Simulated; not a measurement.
Consider Sr$_{3}$BiN in the anti-perovskite structure (space group Pm-3m, No. 221; a = 5.2505 Å; a cell from a computed database, its experimental status unchecked). Axes: x, y, z lie along the cube axes.

Level of theory: PBE, PAW, 420 eV (no spin-orbit coupling), earlier PAW set.

Modification: the cell is scaled by 1.0159 in all directions, atoms relaxed at fixed cell.

**Question.** Predict the stress tensor and what it implies for the stiffness.

**Answer.** Stress of the strained cell less that of the base (GPa, compression positive):
```
  -1.85    0.00    0.00
   0.00   -1.85    0.00
   0.00    0.00   -1.85
```

Then B = −ΔP/(ΔV/V₀) with ΔV/V₀ = 0.0485 gives secant stiffness values (nonlinear terms included at this strain): B ≈ 38 GPa.

As a check, the harmonic strain energy −½ V₀ Δσ:ε is 8.0 meV/atom; the computed energy rise is 8.4 meV/atom.

No phonon test of stability was made.
